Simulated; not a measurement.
# A constructed model of the (111) surface of silicon, (√3x√3)R30° Al adatom at T4 (bottom of the slab: 3 H on 3 bottom sites)

All values below come from HSE06, at the PBE geometry (plane waves to 420 eV, PAW).

Set-up: 28 atoms, 13.4 Å thick at the start with caps and adatoms (thin: gaps and levels are the slab's own); mesh 3x3x1; 0.025 eV smearing; dipole correction on; single point; on the structure that PBE left under its start's symmetry; no spin, no spin-orbit, no U. In PBE it is, or lies within 0.01 eV a 1x1 cell of, the lowest of the 2 structures of its composition computed so far; subsurface sites and larger cells were not tried.

- gap of the slab on its k-mesh = 1.23 eV
- highest filled level below the top vacuum level = 4.58 eV
- cost = very roughly 6 core-minutes
